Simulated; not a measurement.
Results of HSE06 (plane waves, PAW) for L1₀ (CuAu-type) FePd.

Settings: plane-wave cutoff 460 eV, 10×10×8 k mesh (along the axes of the cell as run), Fermi–Dirac smearing 0.05 eV, spin-polarised with parallel moments, scalar-relativistic PAW data made under PBE.

Computed at the level's own relaxed cell.

Question: Predict the lattice constant a (two-atom tetragonal cell), lattice parameter c (two-atom tetragonal cell) and magnetic moment (largest site, within a sphere).

Answer: 
lattice constant a (two-atom tetragonal cell): 2.751 Å
lattice parameter c (two-atom tetragonal cell): 3.739 Å
magnetic moment (largest site, within a sphere): 3.49 μB

Moments are spin moments.

The computed numbers hold no vibrational or temperature effects.
